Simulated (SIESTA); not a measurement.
A self-consistent single point of AgCl (Fm-3m, 2 atoms in the cell) with SIESTA.

Method of the run: GGA PBE with spin-orbit coupling, numerical atomic orbitals DZP, PseudoDojo PBE fully relativistic norm-conserving potentials (rewritten from UPF to PSML) (SIESTA).

```xyz
2
Lattice="0.0000 2.7750 2.7750 2.7750 0.0000 2.7750 2.7750 2.7750 0.0000" Properties=species:S:1:pos:R:3 pbc="T T T"
Ag     0.0000     0.0000     0.0000
Cl     2.7750     2.7750     2.7750
```

Reference input (self-consistent single point, DFT, GGA PBE, numerical atomic orbitals DZP, PseudoDojo PBE standard norm-conserving potentials (rewritten from UPF to PSML)): XC.functional = GGA; XC.authors = PBE; potentials = PseudoDojo PBE standard; PAO.BasisSize = DZP; PAO.EnergyShift = 0.005 Ry; MeshCutoff = 350 Ry; kgrid.MonkhorstPack = 8 8 8; OccupationFunction = FD; ElectronicTemperature = 0.01 eV; MaxSCFIterations = 150; SCF.Mixer.Method = Pulay; SCF.Mixer.Weight = 0.25. This run's input differs from it in these lines:

```diff
@@ -1,2 +1,2 @@
-# files in the folder: Ag.psml Cl.psml (PseudoDojo PBE standard)
+# files in the folder: Ag.psml Cl.psml (PseudoDojo PBE fully relativistic)
 SystemName  AgCl
@@ -34,2 +34,7 @@
 ElectronicTemperature        0.01 eV
+Spin                         spin-orbit
+%block DM.InitSpin
+  1 0.00 0.00 0.00
+  2 0.00 0.00 0.00
+%endblock DM.InitSpin
```

Output, abridged:

```
        iscf     Eharris(eV)        E_KS(eV)     FreeEng(eV)     dDmax    Ef(eV) dHmax(eV)
   scf:    1    -4658.863674    -4661.776662    -4661.776772  0.221653 -3.076712  9.339512
     spin moment: {S} , |S| = {    0.00000    0.00000    0.00000 }     0.00000
   scf:    2    -4664.826243    -4663.619110    -4663.619110  0.172880 -3.544652  2.751239
     spin moment: {S} , |S| = {   -0.00000   -0.00000   -0.00000 }     0.00000
   scf:    3    -4663.855285    -4663.773240    -4663.773240  0.068054 -4.255583  0.283875
     spin moment: {S} , |S| = {    0.00000   -0.00000    0.00000 }     0.00000
   [... lines left out ...]
   scf:    7    -4663.775012    -4663.775128    -4663.775128  0.001033 -4.378247  0.004828
     spin moment: {S} , |S| = {   -0.00000    0.00000    0.00000 }     0.00000
mix: Pulay -- inversion failed, > SVD [rank/size] 4 / 6
   scf:    8    -4663.775114    -4663.775128    -4663.775128  0.000106 -4.377131  0.001284
     spin moment: {S} , |S| = {   -0.00000   -0.00000   -0.00000 }     0.00000
mix: Pulay -- inversion failed, > SVD [rank/size] 4 / 7
   scf:    9    -4663.775127    -4663.775128    -4663.775128  0.000011 -4.377018  0.000922
     spin moment: {S} , |S| = {    0.00000   -0.00000   -0.00000 }     0.00000
SCF Convergence by DM+H criterion
max |DM_out - DM_in|         :     0.0000107225
max |H_out - H_in|      (eV) :     0.0009223503
SCF cycle converged after 9 iterations

Using DM_out to compute the final energy and forces

siesta: E_KS(eV) =            -4663.7751

siesta: E_KS - E_eggbox =     -4663.7751

siesta: Atomic forces (eV/Ang):
     1    0.000000    0.000000    0.000000
     2    0.000000    0.000000    0.000000
   Tot    0.000000    0.000000    0.000000
   Max    0.000000
   Res    0.000000    sqrt( Sum f_i^2 / 3N )
   Max    0.000000    constrained

Stress tensor Voigt[x,y,z,yz,xz,xy] (kbar):       -4.40       -4.40       -4.40       -0.11       -0.11       -0.11
(Free)E + p*V (eV/cell)    -4663.6577
Target enthalpy (eV/cell)    -4663.7751

siesta: Program's energy decomposition (eV):
siesta: Enl(+so)=         4.888847
   [... lines left out ...]
siesta: FreeEng =     -4663.775128
siesta: Cell volume =         42.738469 Ang**3
siesta:           4.40391156          4.40391176  kBar
   [... lines left out ...]

Total              26.00000   0.00000      0.000  -0.000  -0.000

Mulliken Atomic Populations:
Atom #   charge [q] valence [e]           S      Sx [e]      Sy [e]      Sz [e]  Species
     1     0.068833   18.931167    0.000000    0.000000   -0.000000    0.000000  Ag
     2    -0.068833    7.068833    0.000000   -0.000000   -0.000000   -0.000000  Cl
 Total     0.000000                0.000000    0.000000   -0.000000    0.000000
```

The run converged in 9 iterations. Against the reference run the pressure goes from 0.78 to 0.44 GPa and the gap on the mesh goes from 1.194 to 1.154 eV.

The starting cell has typed, rounded lattice constants, without a prior relaxation at this level. Values carry the incompleteness of an atom-centred basis.
